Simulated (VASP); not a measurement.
MgO: transverse stress against strain

MgO (rock salt, Fm-3m, 9.575 Å³/atom and stress up to 0.24 GPa in the relaxed cell, cube axes along x, y and z) under a strain ε along a cube axis (axis z), the other axes held. PBE in VASP (plane waves, PAW), 600 eV, 12×12×12 Γ-centred mesh, Gaussian smearing 0.05 eV; ions are relaxed, or left where forces stay under 0.02 eV/Å, within the symmetry of each cell. Stress is positive for a compressed cell.

Here s stands for strain and y for stress xx.

| strain (%) | stress xx (GPa) |
|---|---|
| -3.00 | ? |
| -1.50 | 1.16 |
| -1.00 | 0.69 |
| -0.50 | 0.22 |
| 0.00 | -0.24 |
| 0.50 | -0.69 |
| 1.00 | -1.13 |
| 1.50 | -1.56 |

### Question
Using a straight line, estimate the missing y at s = -3.00 from the other rows, showing the fit.

### Answer
Means: s 0, y -0.221. About the means, the sum of products is -6.3550 and the sum of squares of s is 7.0000; the slope is their ratio. Least squares gives y = -0.221 - 0.9079·s. Residuals (row less fit): 0.019, 0.003, -0.013, -0.019, -0.015, -0.001, 0.023; standard error 0.018 (degrees of freedom: 5). The slope gives the elastic constant C12 = 90.8 ± 0.7 GPa (± standard error of the fit, which holds the terms cut off). At the withheld row, y = -0.221 - 0.9079 × (-3.0) = 2.503 GPa. The calculation gives 2.66 GPa, 0.157 GPa above the prediction (3.7 % of the range of y in the table). The row lies outside the fitted rows, so this is an extrapolation. From the scatter of the fitted rows alone, a prediction at this place has a standard error of 0.028 GPa, so the miss is 5.6 times that.

A polynomial of degree 2 through the 12 other runs of the series gives 2.65 there, so most of the miss is curvature that the fit leaves out. Rows are the converged runs of the series near zero and its far end, less any whose ions stayed unrelaxed beside relaxed ones; series whose fitted rows scatter by over a few per cent of the range, as at a crossing or softening among them, aren't shown in this form. Most that stay on the fit to the last digits aren't either.
